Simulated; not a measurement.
The reference is Ce in the fcc (Cu type) structure (space group Fm-3m, No. 225; a = 4.732 Å).

(Cell as relaxed with PBE.)

Levels (PAW, earlier PAW set): PBE (420 eV, no spin-orbit coupling); r2SCAN (500 eV, scalar-relativistic without spin-orbit coupling).

Each level relaxes its own structure.

| base | PBE | r2SCAN |
|---|---|---|
| volume per atom | 26.48 Å³ | 25.37 Å³ |
| lattice parameter a | 8.942 bohr | 8.814 bohr |
| band gap | zero | zero |

It is then changed as follows: cell and atoms relaxed at a pressure of 0.3 GPa.

```csv
quantity,PBE,r2SCAN
shortest interatomic distance,6.306 bohr,[?]
band gap,zero,[?]
```

### Question
What does r2SCAN give?

### Answer

- shortest interatomic distance, r2SCAN: 6.219 bohr
- band gap, r2SCAN: zero

PBE's shortest interatomic distance lies 0.087 bohr above r2SCAN's (1.4 %); the two agree on the band gap. Neither level is exact; r2SCAN is the comparison here, not a measurement.

Open 4f shells without U are poorly described, and the f state was not checked. Load acts through the strain it causes; cell and atoms are relaxed under it. Whether these cells are dynamically stable was not tested. Seeded moments were not kept for the base. All final runs are without spin polarisation.
